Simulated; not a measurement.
**Effect of O vacancy, symmetric start on IrO2**

The parent structure is a 12-atom supercell of IrO$_{2}$ in the rutile structure (space group P4_2/mnm, No. 136; a = 4.4877 Å, c = 3.1615 Å) at its relaxed geometry.

Perturbation: one O atom is removed, atoms relaxed at fixed cell.

Calculations: unnamed code, r2SCAN, PAW, cutoff 500 eV, no spin-orbit coupling. k-mesh 8×8×8 (Γ-centred); smearing 0.05 eV (Fermi–Dirac).

- Pressure: -8.5 GPa (base 0.0 GPa)
- Energy gained by relaxation: 0.25 eV
- Largest displacement of a host atom from its site in the perfect cell: 0.15 Å
- Mean distance from the defect site to its nearest host atoms: 1.81 Å (base 1.96 Å)

In so small a cell the defect repeats every few ångströms: this is an ordered compound, not a dilute defect. The defect started on the symmetric site and kept its symmetry, so it may sit on a saddle. No Hubbard U is applied, and correlation can decide whether such a compound is a metal. The final runs are not spin-polarised. The defect cell is not spin-polarised.
